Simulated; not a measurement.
Y2F (model structure, started from the Ca2N type, R-3m, No. 166, 3 atoms in the cell)

The numbers are results of r²SCAN (plane waves, PAW), not measurements.

Run with plane-wave cutoff 560 eV, 18×18×18 k mesh, Fermi–Dirac smearing 0.05 eV, scalar-relativistic PAW data made under PBE.

Cell (relaxed at this level):

```cif
data_F3Y6
_chemical_formula_sum 'Y6 F3'
_space_group_name_H-M_alt 'R-3m :H'
_space_group_IT_number 166
_space_group_name_Hall '-R 3 2"'
_cell_length_a 3.65419
_cell_length_b 3.65419
_cell_length_c 17.13714
_cell_angle_alpha 90.000
_cell_angle_beta 90.000
_cell_angle_gamma 120.000
loop_
_atom_site_label
_atom_site_type_symbol
_atom_site_symmetry_multiplicity
_atom_site_Wyckoff_symbol
_atom_site_fract_x
_atom_site_fract_y
_atom_site_fract_z
_atom_site_occupancy
Y1 Y 6 c 0.00000 0.00000 0.25143 1
F1 F 3 a 0.00000 0.00000 0.00000 1
```
(The calculation used a cell of 3 atoms; values per cell refer to that cell.)

```yaml
band_gap: zero (no gap)
```

Note: the relaxation could raise the start's symmetry but not lower it, so the cell can be a saddle point.

Spin–orbit coupling is not included.

The computed numbers hold no vibrational or temperature effects.

A model structure was made by putting elements into a prototype or built by hand; it is no filed structure, need not be a known phase, and can be a saddle point held by its symmetry.

The program is a quantum-chemistry and plane-wave code.
